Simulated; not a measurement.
# HfO2: pressure series

Start from HfO$_{2}$ in the fluorite structure (space group Fm-3m, No. 225; a = 5.0976 Å).

Cell and atoms are relaxed at each pressure.

The values are results of PBE (PAW, no spin-orbit coupling), not measurements.

```
pressure (GPa)  band gap (eV)
--------------  -------------
-2                       3.73
-1                          ?
0                        3.75
0.9                      3.76
2.1                      3.77
4.5                      3.79
9                        3.83
15                       3.88
```

Task: Fit E_g = E₀ + αP + βP² to the rows shown and predict the withheld row.

Result: Least squares on the printed values gives E₀ = 3.75 eV, α = 9.36 meV/GPa, β = -0.047 meV/GPa² (largest residual 0.00 eV; β is poorly determined, since rounding the gaps to 0.01 eV can shift it by about its own size); this predicts 3.74 eV, and the run gives 3.74 eV, in agreement.

Spin-orbit coupling, missing from the scalar runs, can matter with Hf. Load acts through the strain it causes; cell and atoms are relaxed under it. Whether these cells are dynamically stable was not tested. No other phases were tried under pressure. This is not the structure that HfO2 has at room temperature and ambient pressure.
